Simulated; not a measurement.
**Antifluorite Li2Se**

The numbers are results of PBE (PAW), not measurements.

Run with plane-wave cutoff 520 eV, 12×12×12 k mesh, perturbation theory, force constants from a 4×4×4 q mesh, scalar-relativistic PAW data made under PBE.

Cell: relaxed at this level.

zero-point energy: 0.045 eV/atom
